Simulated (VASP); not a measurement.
**Hf: stress against strain**

Hf (hcp, P6_3/mmc, 22.443 Å³/atom and stress up to 0.08 GPa in the relaxed cell, c along z) under a strain ε along a direction in the basal plane (axis x), the other axes held. PBE in VASP (plane waves, PAW), 480 eV, 18×18×10 Γ-centred mesh, Methfessel-Paxton smearing 0.10 eV; ions are relaxed, or left where forces stay under 0.02 eV/Å, within the symmetry of each cell. Stress is positive for a compressed cell.

Here s stands for strain and y for stress xx.

| strain (%) | stress xx (GPa) |
|---|---|
| -3.00 | ? |
| -1.50 | 2.90 |
| -1.00 | 1.91 |
| -0.50 | 0.94 |
| 0.00 | 0.00 |
| 0.50 | -0.91 |
| 1.00 | -1.79 |
| 1.50 | -2.62 |

Q: Using a straight line, estimate the missing y at s = -3.00 from the other rows, showing the fit.

A: Means: s 0, y 0.061. About the means, the sum of products is -12.905 and the sum of squares of s is 7.0000; the slope is their ratio. Least squares gives y = 0.061 - 1.8436·s. Residuals (row less fit): 0.074, 0.005, -0.043, -0.061, -0.049, -0.007, 0.084; standard error 0.064 (degrees of freedom: 5). The slope gives the elastic constant C11 = about 180 GPa. At the withheld row, y = 0.061 - 1.8436 × (-3.0) = 5.592 GPa. The calculation gives 6.11 GPa, 0.518 GPa above the prediction (5.9 % of the range of y in the table). The row lies outside the fitted rows, so this is an extrapolation. From the scatter of the fitted rows alone, a prediction at this place has a standard error of 0.100 GPa, so the miss is 5.2 times that.

A polynomial of degree 2 through the 12 other runs of the series gives 6.09 there, so most of the miss is curvature that the fit leaves out. In a metal these values are sensitive to mesh and smearing; energies are taken to zero smearing, stresses follow the free energy. Rows are the converged runs of the series near zero and its far end; series whose fitted rows scatter by over a few per cent of the range, as at a crossing or softening among them, aren't shown in this form, nor equations of state whose B0' disagrees with the runs' pressures. Most that stay on the fit to the last digits aren't either.
